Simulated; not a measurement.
# Worked sum: energy of the reaction between neutral defects in Si (diamond, Fd-3m)

This concerns the energy of the reaction between neutral defects in Si (diamond, Fd-3m). Reaction: 4 cell B → cell A + 648 Si (diamond). Negative: the products are lower in energy.

A: a supercell of 216 sites of Si (diamond, Fd-3m) with one empty Si site amid 4 Si; S on a Si site (3 Si at 2.32–2.39 Å); S on a Si site (3 Si at 2.39–2.51 Å); S on a Si site (3 Si at 2.21–2.30 Å); S on a Si site (3 Si at 2.33–2.36 Å); Si off the lattice sites (1 S at 2.21 Å and 2 Si at 2.37–2.47 Å); the closest two of these centres are 1.5 Å apart, the farthest 7.9 Å; spin state with PBE: run without spin.

B: a supercell of 216 sites of Si (diamond, Fd-3m) with S on a Si site (4 Si at 2.48 Å); spin state with PBE: run without spin.

Method: PAW, neutral cells at 0 K with nuclei at rest, on structures from PBE. The program runs with its default PAW set. Each 216-site cell is sampled at a single k-point; much of the resulting error cancels between the cells, but not all, so the reaction energy is rough. Other levels take these structures. The lattices are those relaxed with PBE, so at other levels the solids can be strained. Larger cells are relaxed from a start prepared with the learned potential CHGNet till forces fall under 0.03 eV/Å, which some starts already meet. A dispersion term (D3(BJ), or D4 for r2SCAN) was computed beside these levels and is taken off wherever the name lacks it. The PAW files were made for PBE and serve at the other functionals too. Space groups of crystals are read within 0.01 Å. Cell B has symmetry P-43m within 0.02 Å and got no random move, so less symmetric positions, which may lie lower, weren't tried.

Total energies of the cells in eV, at zero smearing width. They compare only within one column; the weights balance every element.

```tsv
cell	atoms	weight	r2SCAN
A: Si:4 S_Si + Si_i + V_Si	216	+1	-139098.59645
B: Si:S_Si	216	−4	-138300.82494
Si (diamond)	216	+3	-138035.24749
```

r2SCAN: (-139098.59645) − 4 × (-138300.82494) + 3 × (-138035.24749) = -1.039 eV.

What follows from the r2SCAN value: Per mole of the reaction as written, -1.039 eV × 96.485 = -100.2 kJ.
